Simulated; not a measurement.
Consider TiO2 in the rutile structure (space group P4_2/mnm, No. 136; a = 4.643 Å, c = 2.964 Å).

Computed with PBE (plane waves to 420 eV, PAW, no spin-orbit coupling).

Strains are applied to the cell and any free atomic positions relax.

One change was made to it. Results:

The energy rises by 34 meV/atom; the pressure (mean of the normal stresses, compression positive) goes from zero to -12.78 GPa.

### Question
Which change produced these results?
(A) isotropic strain +0.60 %
(B) isotropic strain +3.00 %
(C) isotropic strain +1.20 %
(D) isotropic strain +2.40 %

### Answer
D, isotropic strain +2.40 %. For comparison, the energy relative to the base in the other runs: isotropic strain +0.60 % gives +2.2 meV/atom; isotropic strain +3.00 % gives +51 meV/atom; isotropic strain +1.20 % gives +8.8 meV/atom.

No phonon test of stability was made. The final runs are not spin-polarised.

The program is a first-principles code.
